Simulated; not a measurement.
Density of states of AlP (F-43m) above the conduction band minimum, r2SCAN with spin-orbit coupling, rigid bands; cell volume 41.1 Å³.

(energy from edge (eV), 10⁻³ states/eV/cell): (0.006, 14.1); (0.031, 33.1); (0.056, 45.4); (0.081, 56.0); (0.106, 65.4); (0.131, 74.5); (0.156, 83.2); (0.181, 92.0); (0.206, 101); (0.231, 110); (0.256, 119); (0.281, 128); (0.319, 141); (0.344, 151); (0.369, 161); (0.394, 171); (0.419, 181); (0.444, 191); (0.469, 202); (0.494, 212); (0.519, 222); (0.544, 233); (0.569, 244); (0.594, 254)

Q: What effective density of states at 300 K does this give (∫ g(E) exp(−E/k_BT) dE, both spins, divided by the cell's size)?

A: 1.7e19 cm⁻³, a density-of-states mass of 0.77 mₑ, valleys and band degeneracy included.

Geometry: cell and atoms relaxed with r2SCAN.
